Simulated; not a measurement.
A structure of fcc Pt (0 0 1) on cubic SrTiO3 (0 0 1) (film strained to the substrate, started from cuts of the bulks and a machine-learned relaxation; slabs Sr4O10Ti3 and Pt12, which can lie off the formulas) off equilibrium:

```xyz
29
Lattice="3.9368 0.0000 0.0049 0.0000 3.9368 0.0305 -1.9351 1.1903 27.4896" Properties=species:S:1:pos:R:3 pbc="T T T"
Sr     0.0756     4.1765     1.4902
O      2.0405     2.1461     1.5701
Sr     0.0440     4.0818     5.4361
Ti     2.0272     2.1442     3.3940
O      0.0588     2.1126     3.5366
O      2.0231     4.0895     3.5544
O      2.0231     2.0953     5.5419
Sr     0.0492     4.0388     9.4020
Ti     2.0068     2.0945     7.4142
O      0.0512     2.0707     7.5206
O      2.0185     4.0437     7.5380
O      2.0170     2.0667     9.5108
Sr     0.0668     4.0122    13.2234
Ti     2.0349     2.0581    11.4172
O      0.0481     2.0544    11.4564
O      2.0161     4.0244    11.4729
O      2.0048     2.0470    13.4578
Pt     0.2961     2.0682    17.9168
Pt     2.2600     4.0381    17.9279
Pt     2.2289     2.0749    15.7021
Pt     0.2814     4.0470    16.0813
Pt     0.3008     2.0271    21.9706
Pt     2.2694     3.9961    21.9864
Pt     2.2704     2.0524    19.9737
Pt     0.3015     4.0211    19.9423
Pt     0.2795     1.9482    25.9596
Pt    -1.6923     3.9208    25.9877
Pt    -1.6769     1.9933    23.9934
Pt     0.2914     3.9612    24.0172
```

Calculation: PBE (plane waves to 420 eV, PAW). Spin–orbit coupling is left out; the runs are not spin-polarised. Its k-point mesh 8×8×1, Fermi–Dirac width 0.05 eV.

Problem. What forces act on the atoms (eV/Å, in the order given), and what is the pressure?

Solution. 
```
atom      Fx      Fy      Fz
----  ------  ------  ------
Sr1   -0.006   0.006   0.574
O2    -0.036  -0.077  -0.550
Sr3    0.015   0.013   0.048
Ti4    0.009   0.064   0.373
O5     0.004   0.006  -0.150
O6     0.005  -0.014  -0.152
O7     0.006   0.020   0.221
Sr8    0.008   0.012  -0.224
Ti9    0.009   0.017  -0.434
O10    0.015   0.009   0.090
O11    0.007  -0.006   0.091
O12    0.029   0.004   0.602
Sr13  -0.073  -0.008  -0.739
Ti14  -0.024   0.001  -1.130
O15    0.020   0.004   0.242
O16    0.011  -0.001   0.241
O17    0.207   0.017   1.443
Pt18  -0.099   0.002   0.091
Pt19   0.011  -0.032   0.160
Pt20  -0.100  -0.016  -0.927
Pt21   0.019   0.001   0.630
Pt22  -0.013   0.012   0.083
Pt23  -0.005  -0.027   0.074
Pt24  -0.020  -0.013  -0.117
Pt25  -0.004  -0.006  -0.028
Pt26   0.014   0.055   0.011
Pt27   0.028   0.039  -0.169
Pt28  -0.021  -0.063  -0.224
Pt29  -0.016  -0.017  -0.129
```

Pressure: -2.08 GPa.
